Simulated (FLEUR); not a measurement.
Input and output of a self-consistent single point for MgSe (F-43m, 2 atoms in the cell) (FLEUR).

Computed with LDA (Perdew-Zunger), all-electron FLAPW (FLEUR), scalar-relativistic valence.

```xyz
2
Lattice="0.0000 2.9689 2.9689 2.9689 0.0000 2.9689 2.9689 2.9689 0.0000" Properties=species:S:1:pos:R:3 pbc="T T T"
Mg     0.0000     0.0000     0.0000
Se     1.4845     1.4845     1.4845
```

Reference input (self-consistent single point, DFT, PBEsol, all-electron FLAPW (FLEUR), scalar-relativistic valence): Kmax = 4.5 1/bohr; GmaxXC = 13.5 1/bohr; xcFunctional = PBEs; jspins = 1; l_soc = F; mode = hist; fermiSmearingEnergy = 0.00073499 Htr; mesh (inpgen div1-3) = 7 7 7; inpgen gamma flag = false; Gmax = 13.5 1/bohr; numbands = 0; maxIterBroyd = 25. This run's input differs from it in these lines:

```diff
@@ -14,3 +14,3 @@
 &comp jspins=1 /
-&exco xctyp='PBEs' /
+&exco xctyp='pz' /
 &kpt div1=7 div2=7 div3=7 /
@@ -27,3 +27,3 @@
       <coreElectrons ctail="T" frcor="F" kcrel="0" coretail_lmax="0"/>
-      <xcFunctional name="PBEs" relativisticCorrections="F"/>
+      <xcFunctional name="pz" relativisticCorrections="F"/>
       <magnetism jspins="1"/>
```

Output, abridged:

```
 Iteration:     1   Distance:       5.63417876 me/bohr^3
 Iteration:     2   Distance:       5.17873358 me/bohr^3
 Iteration:     3   Distance:       2.60381575 me/bohr^3
 Iteration:     4   Distance:       1.03188253 me/bohr^3
 Iteration:     5   Distance:       0.93640401 me/bohr^3
   [... 4 lines left out ...]
 Iteration:    10   Distance:       0.00331374 me/bohr^3
 Iteration:    11   Distance:       0.00018183 me/bohr^3
 Iteration:    12   Distance:       0.00030566 me/bohr^3
 Iteration:    13   Distance:       0.00000760 me/bohr^3
 Run finished successfully
 Stop message:
   Structural relaxation: Done

[file out, last iteration]
             iter=     14
[...]
          total density-effective poten   -4.1947781351E+03
          total charge density-energy d   -1.0048383747E+02
 Updated energy parameters for spin:           1
[...]
 fermi energy and band-weighting factors:

[...]
FERMIE:
          first approx. to ef    (T=0)  :   0.086035 htr   (energy of the highest occ. eigenvalue)
          number of occ. states  (T=0)  :        390
          first approx. to seigv (T=0)  : -30.159398 htr
          sum of weights of occ. states :  13.000000
          sum of semicore charge        :   0.000000 e
FERHIS:  Fermi-Energy by histogram:
          bandgap                     :   0.090504 htr
   [... lines left out ...]
          charge neutrality (T=0)     :   0.000000    (zero if the highest occ. eigenvalue is "entirely" occupied)
 Direct bandgap for spin            1 :    9.0504168863848919E-002  Htr
 ---->    free energy=                     -2626.6923894110 htr
   [... lines left out ...]
      extrapolation for T->0
 ---->    total electron energy=           -2626.6923894110 htr
 ***** TOTAL FORCES ON ATOMS *****
 TOTAL FORCE FOR ATOM TYPE=  1  X=  0.000   Y=  0.000   Z=  0.000
                       FX_TOT= 0.000000 FY_TOT= 0.000000 FZ_TOT= 0.000000
 TOTAL FORCE FOR ATOM TYPE=  2  X=  2.805   Y=  2.805   Z=  2.805
                       FX_TOT= 0.000000 FY_TOT= 0.000000 FZ_TOT= 0.000000
 Structural relaxation: Done
```

The run converged in 13 iterations. FLEUR gives forces in its relaxation mode, with a further iteration, so its stop message speaks of a relaxation. Against the reference run the gap on the mesh goes from 2.582 to 2.463 eV.

The starting cell comes from a database of computed structures (which also holds hypothetical and non-ambient phases and stackings), without a prior relaxation at this level. Values depend on the basis (sphere radii, cutoffs, local orbitals), which need not be converged.

Cost on one core of a shared machine: roughly 50 s.
